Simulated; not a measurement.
# H2S on the 1x1 (100) surface of beta Ga2O3 (cut with top plane Ga + 2 O), one in a 2x1 cell, started at the site 'top O'

Host crystal: beta Ga2O3, with a band gap (PBE, scalar-relativistic without spin-orbit coupling).

The numbers are results of PBE with D3(BJ) dispersion (plane waves to 420 eV, PAW), not measurements.

Set-up: 43 atoms, 10.2 Å thick at the start under the adsorbate (thin: gaps and levels are the slab's own); mesh 3x4x1; 0.01 eV smearing; dipole correction on; 20 atoms held, the rest relaxed; no symmetry held; no spin, no spin-orbit, no U. At the end it is bonded to Ga. In D3-corrected PBE it is, or lies within 0.03 eV of, the lowest of the starts that converged.

```json
{
 "adsorption energy against H2S(g)": "-0.48 eV",
 "change_of_the_step_from_the_bottom_to_the_top_vacuum_level_against_the_clean_slab": "-0.99 eV",
 "energy_released_by_relaxation": "2.25 eV",
 "height of the binding atom over the mean of the host atoms within 0.3 Å of the top one": "2.571 Å",
 "nearest_host_atoms_of_the_binding_atom": "Ga at 2.72 Å, O at 3.22 Å, O at 3.24 Å",
 "largest_move_of_a_host_atom": "0.09 Å",
 "note": "in the relaxation the adsorbate left its starting site by 2.0 Å",
 "cost": "roughly 50 core-minutes"
}
```

A negative adsorption energy means that the adsorbate is more stable on the surface than in its reference.
